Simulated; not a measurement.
Base system: SnS in the zinc blende structure (space group F-43m, No. 216; a cell from a computed database, its experimental status unchecked; relaxed with 0.1 eV smearing).

Space group F-43m (No. 216); a = b = c = 6.410 Å, α = β = γ = 90.00°

```json
[
 {"atom": "Sn", "site": "4a", "symmetry": "-43m", "x": "0.0000", "y": "0.0000", "z": "0.0000"},
 {"atom": "S", "site": "4d", "symmetry": "-43m", "x": "0.7500", "y": "0.7500", "z": "0.7500"}
]
```
(The calculation used a cell of 2 atoms; values per cell refer to that cell.)

Method: PBEsol, PAW, cutoff 420 eV, spin-orbit coupling left out.

It is then changed as follows: every lattice vector is stretched by 1.89 %; the atoms relax in the strained cell.

### Question
What are the electron mass and valley order of the changed crystal, and how does its energy differ from the base's?

### Answer
At this level the base's valence and conduction bands overlap, and the stretch opens a small indirect gap of about 0.10 eV. In the stretched crystal the electron mass amounts to 1.6 mₑ along k, 0.37 mₑ across (at X); the valley order (the lowest conduction-band minima on the path, energy above the VBM, named in the base's zone) comes out as X along ⟨100⟩ 0.10 eV; a point along ⟨110⟩, about 0.3 Å⁻¹ from Γ 1.57 eV; the energy grows by 12 meV/atom.

The levels and masses belong to the bands next to the band gap. Masses are band curvatures over ±0.01 Å⁻¹ around the edge. Along k means along the line from Γ to the band edge. No phonon test of stability was made. All final runs are without spin polarisation.
